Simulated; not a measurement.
# Worked example: self-consistent single point of a (001) slab of Fe2Si (cut from a parent of space group no. 139; 6 atoms in the cell) in the unnamed code

Method of the run: PBEsol, default PAW files made with PBE (plane waves; the unnamed code).

This input was run:

Unnamed-code input:
```yaml
# Fe2Si
crystal:
  lattice:
    - [2.686886, 0.000000, 0.000000]
    - [0.000000, 2.686886, 0.000000]
    - [0.000000, 0.000000, 21.286899]
  atoms:
    - { symbol: Fe, position: [0.000000, 0.000000, 0.328841], spin: 4.0 }
    - { symbol: Fe, position: [0.500000, 0.500000, 0.671159], spin: 4.0 }
    - { symbol: Si, position: [0.000000, 0.000000, 0.604269] }
    - { symbol: Fe, position: [0.500000, 0.500000, 0.537383], spin: 4.0 }
    - { symbol: Fe, position: [0.000000, 0.000000, 0.462617], spin: 4.0 }
    - { symbol: Si, position: [0.500000, 0.500000, 0.395727] }
basis:
  ecutwfc: 420.0
kpoints:
  mp_grid:
    grid: [9, 9, 1]
hamiltonian:
  xc: pbesol
  pseudopotentials:
    kind: paw
magnetization:
  spin_polarized: true
scf:
  occupations:
    method: gaussian
    width: 0.1
output:
  forces: true
  eigenvalues: true
  stress: true
```

The program printed (abridged):

```
WARN the atoms were moved onto the symmetric positions of the space group found under crystal.symmetry.tolerance 1.0e-5 (fractional …
WARN dft: RAYON_NUM_THREADS=1 ignored (pool sized by the plan → 1); use --threads N
Pseudopotentials: kind: paw
Pseudopotential: Fe, paw, valence charge 16
Pseudopotential: Si, paw, valence charge 4
Crystal: 6 atoms, lattice volume = 153.678 Å³
Basis set: ecut = 420 eV, 3051 PW (Γ), exchange–correlation on 36×36×288 points (8 copies of the dense FFT grid, shifted against one another)
Bands: 53, of which v1, the nominal top of the filled ones, is band 36 counted from 1 (35 counted from 0)
Symmetry: 16 space group operations
Space group: P4/nmm (ITA 129), of the structure as read, at distance tolerance 5.4e-5 Å
Magnetic group: BNS 129.411 (UNI 1071), of the structure as read, at distance tolerance 5.4e-5 Å
k-points: 15 of 81
PAW frozen core: Fe, regenerated for the run's functional, and the local potential with it
PAW frozen core: Si, regenerated for the run's functional, and the local potential with it
Initial density: superposition of atomic densities (neutral atoms: chi_scale 0, normalization atom)
Starting moments: Σ|m| = 16 μB on 4 of 6 sites
Initial wavefunctions: pseudopotential atomic-orbital guess
Eigensolver: davidson
Functional: x = pbesol(κ = 0.804, μ = 0.12345679012345678), c = pbesol(β = 0.046)
SCF iter   1: F=—  HF=-19039.754265 eV  |F-HF|=—  |Δ(HF+E_count)|=         —  Δρ=1.44e-1 (↑1.44e-1 ↓8.91e-2)  dr2=1.96e1  dr2_m=1.84e1  M=7.835 μB ∫|m|=8.548 μB  β_m=0.30  ethr=3.10e-3  ⟨swp⟩=13.6  Hψ=9768  notcnv=0  defer=8
Mixer restart at iter 1: flushing history
all-band conjugate gradients solve this SCF's bands
preconditioner: auto → LDOS
spin=Collinear: LDOS preconditioning applied to the charge; magnetization (m = ρ↑ − ρ↓) channel mixes plain (no charge-response kernel on spin).
SCF iter   2: F=—  HF=-19036.868131 eV  |F-HF|=—  |Δ(HF+E_count)|=    2.89e0  Δρ=8.95e-2 (↑8.95e-2 ↓7.11e-2)  dr2=5.04e0  dr2_m=8.81e0  M=7.662 μB ∫|m|=8.425 μB  β_m=0.56  ethr=3.10e-3  ⟨swp⟩=2.6  Hψ=2714  notcnv=0  defer=179
SCF iter   3: F=—  HF=-19038.482484 eV  |F-HF|=—  |Δ(HF+E_count)|=    1.61e0  Δρ=6.13e-2 (↑6.13e-2 ↓2.36e-2)  dr2=2.19e0  dr2_m=2.25e0  M=6.311 μB ∫|m|=7.050 μB  β_m=0.54  ethr=3.10e-3  ⟨swp⟩=3.5  Hψ=2859  notcnv=0  defer=179
   [... lines left out ...]
SCF iter  10: F=—  HF=-19037.682856 eV  |F-HF|=—  |Δ(HF+E_count)|=   2.54e-5  Δρ=5.34e-5 (↑5.34e-5 ↓3.78e-5)  dr2=2.85e-6  dr2_m=2.42e-6  M=6.204 μB ∫|m|=6.805 μB  β_m=0.82  ethr=2.95e-8  ⟨swp⟩=3.0  Hψ=3099  notcnv=0  defer=182
SCF iter  11: F=—  HF=-19037.682856 eV  |F-HF|=—  |Δ(HF+E_count)|=   3.62e-7  Δρ=1.12e-5 (↑1.12e-5 ↓8.04e-6)  dr2=2.04e-7  dr2_m=8.65e-8  M=6.205 μB ∫|m|=6.806 μB  β_m=0.79  ethr=3.96e-9  ⟨swp⟩=2.8  Hψ=2601  notcnv=0  defer=182
SCF iter  12: F=—  HF=-19037.682856 eV  |F-HF|=—  |Δ(HF+E_count)|=   3.63e-8  Δρ=2.05e-6 (↑2.05e-6 ↓1.70e-6)  dr2=1.45e-8  dr2_m=1.91e-9  M=6.205 μB ∫|m|=6.806 μB  β_m=0.81  ethr=2.84e-10  ⟨swp⟩=3.0  Hψ=2927  notcnv=0  defer=182
SCF iter  13: F=-19037.682856 eV  HF=-19037.682856 eV  |F-HF|=1.23e-8  |Δ(HF+E_count)|=   8.05e-9  Δρ=1.47e-6 (↑9.71e-7 ↓1.47e-6)  dr2=1.26e-8  dr2_m=2.62e-10  M=6.205 μB ∫|m|=6.806 μB  ethr=2.02e-11  ⟨swp⟩=13.2  Hψ=8911  notcnv=0
SCF 1 converged in 13 iterations: F = -19037.682856 eV  dr2 = 1.26e-8
this state was not tested for a lower state beside it, because too few of the mixer's solves of this state at the end of the SCF gave a reading for the test …
SCF converged after 13 iterations
Magnetization: 6.2049 μB (39.1024 up, 32.8976 down)
Absolute magnetization: 6.8065 μB (∫|ρ↑−ρ↓|, with the PAW one-centre terms)
Spin contamination: 0.1208 ħ² per cell (⟨S²⟩ above its minimum at these occupations)
Per-site moments (μB) at R_I (Å): [(2.0983426176665483, 0.979372049490571), (2.0983426176665483, 0.9793720494905711), (-0.0705182555445654, 0.9793720494905704), (0.9870277011766174, 0.9793720494905704), (0.9870277011766169, 0.9793720494905708), [...]
Free energy (F): -19037.682856 eV
Harris-Foulkes:  -19037.682856 eV  (|F-HF|=1.23e-8)
Internal energy: -19037.655752 eV  (E = F + TS)
E sigma→0 (E₀):  -19037.669304 eV
Entropy (-TS):   -0.027104 eV (-4.517 meV/atom)
Fermi energy:    5.048533 eV
--- Per-component energies (eV) ---
  E_band       = -1722.821826
  E_kinetic    = 1505.525584
  E_local      = -85945.373044  (includes V_loc(G=0)·N_el)
  E_nonlocal   = 928.312078
  E_hartree    = 41846.689153
  E_xc         = -582.687725
  E_vxc        = -705.784723  (∫ρ·V_xc dr)
  E_paw        = -6339.467069  (= ΣΔE_a)
  E_vpaw       = -1198.875164  (= ΣTr[D̂ρ^β])
  E_aug_tail   = 0.003545  (compensation charges beyond the density's cutoff)
  E_ewald      = 29548.561798
  E_core_change = 0.779928  (= ΣΔE_core)
  E_smearing   = -0.027104  (= −TS)
  E_closure    = 0.000000  (closes the sum)
  Σ components = -19037.682856   (vs F -19037.682856, Δ=0.00e0)
--- Forces (eV/Å), atoms counted from 1 ---
  atom   1  Fe     0.00000000     0.00000000    -0.11487894
  atom   2  Fe     0.00000000     0.00000000     0.11487894
  atom   3  Si     0.00000000     0.00000000    -0.40325454
  atom   4  Fe     0.00000000     0.00000000    -0.00620845
  atom   5  Fe     0.00000000     0.00000000     0.00620845
  atom   6  Si     0.00000000     0.00000000     0.40325454
   [... lines left out ...]
--- Stress (GPa, compression-positive) ---
       -4.935823       0.000000       0.000000
        0.000000      -4.935823       0.000000
        0.000000       0.000000      -1.003035
  P = ⅓ Tr σ = -3.6249 GPa (-36.249 kbar)
  The stress holds the Pulay correction. Without it, at fixed plane waves, as pw.x and ABINIT print it: P = -3.6592 GPa
--- Band table (eV; the first three rows and the last of 30) ---
  k-point 0 ↑: bands = ["-82.6618", "-82.6618", "-82.1251", "-82.0625", "-48.8738", "-48.8736", "-48.8123", "-48.8123", "-48.8123", "-48.8123", "-48.4154", "-48.2914", "-48.2914", "-48.2288", "-48.1745", "-48.1745", "-7.6854", "-7.3209", "-2.6384", [...]
  k-point 1 ↑: bands = ["-82.6604", "-82.6604", "-82.1218", "-82.0631", "-48.8724", "-48.8722", "-48.8264", "-48.8264", "-48.8111", "-48.8111", "-48.4136", "-48.3175", "-48.2866", "-48.2178", "-48.1873", "-48.1768", "-7.4424", "-7.0938", "-2.3725", [...]
  k-point 2 ↑: bands = ["-82.6571", "-82.6571", "-82.1130", "-82.0650", "-48.8691", "-48.8690", "-48.8616", "-48.8616", "-48.8081", "-48.8081", "-48.4126", "-48.3660", "-48.2733", "-48.2156", "-48.2082", "-48.1838", "-6.7303", "-6.4289", "-1.6188", [...]
  k-point 14 ↓: bands = ["-80.9216", "-80.9197", "-80.2550", "-80.2550", "-47.3468", "-47.3461", "-47.1816", "-47.1689", "-47.1056", "-47.0936", "-46.6124", "-46.6124", "-46.6121", "-46.6121", "-46.4705", "-46.4705", "-1.5030", "-1.3673", "-0.0016", [...]
```

The run converged in 13 iterations.

The starting cell comes from a database of computed structures (which also holds hypothetical and non-ambient phases and stackings), without a prior relaxation at this level. The slab is cut from that crystal, and its faces are unrelaxed. Its lattice was rescaled by up to half a per cent. The magnetic order is the one reached from the typed start; others were not searched systematically.

These are the values that this program gave, and no reference: magnetic slabs can end in a higher state.
